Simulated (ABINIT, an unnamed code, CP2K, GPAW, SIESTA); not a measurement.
## BN (P6_3/mmc, 4 atoms in the cell) computed with different codes at matched settings

Band-structure calculation.

```yaml
crystal:
  lattice:
    - [2.47262, 0.00000, 0.00000]
    - [-1.23631, 2.14135, 0.00000]
    - [0.00000, 0.00000, 7.28384]
  atoms:
    - { symbol: B, position: [0.66667, 0.33333, 0.75000] }
    - { symbol: B, position: [0.33333, 0.66667, 0.25000] }
    - { symbol: N, position: [0.00000, 0.00000, 0.75000] }
    - { symbol: N, position: [0.00000, 0.00000, 0.25000] }
```

Shared settings, as the unnamed code writes them: kpoints.mp_grid.grid = 10 10 3; scf.occupations.method = fermi_dirac; scf.occupations.width = 0.01 eV. Potentials and cutoffs stand in the table.

```
code                                                                                                                      model  gap along the path (eV)  smallest direct gap (eV)       cutoff
------  -----------------------------------------------------------------------------------------------------------------------  -----------------------  ------------------------  -----------
unnamed                                                                                                          PBE, PAW files                     3.86                      4.35       420 eV
ABINIT                                                                                              PBE, PAW (JTH v2.0 PBE PAW)                     3.85                      4.34        52 Ry
CP2K                                                    PBE, GPW, DZVP-MOLOPT-PBE-GTH basis, GTH-PBE potentials (POTENTIAL_UZH)                     3.87                      4.35  grid 400 Ry
GPAW                                                                               PBE, GPAW PAW datasets PBE (gpaw-data 1.0.1)                     3.86                      4.43       900 eV
SIESTA  GGA PBE, numerical atomic orbitals DZP, PseudoDojo PBE standard norm-conserving potentials (rewritten from UPF to PSML)                     3.83                      4.30  grid 400 Ry
```

The spread over the programs that give each value: gap along the path within 0.04 eV; smallest direct gap within 0.13 eV. The direct gap is the smallest one at the sampled points of the path, and these differ between the codes (GPAW: 40 points over the whole path; the unnamed code, CP2K and SIESTA: set to 8 per segment). GPAW's higher direct gap may therefore come from the sampling and not from its potentials.

CP2K and SIESTA use small atom-centred bases, whose incompleteness enters pressures, forces and empty levels differently from a plane-wave cutoff.

In this cell N sits above N and B above the ring centres of the next layer, unlike ordinary hexagonal BN, where B sits above N. The starting cell comes from a database of computed structures (which also holds hypothetical and non-ambient phases and stackings), without a prior relaxation at this level. Its lattice was rescaled by a random factor within 2.5 % of one.

Left out of this page: Quantum ESPRESSO and FLEUR (not drawn, or without a comparable value).

Keys are those of the unnamed code.
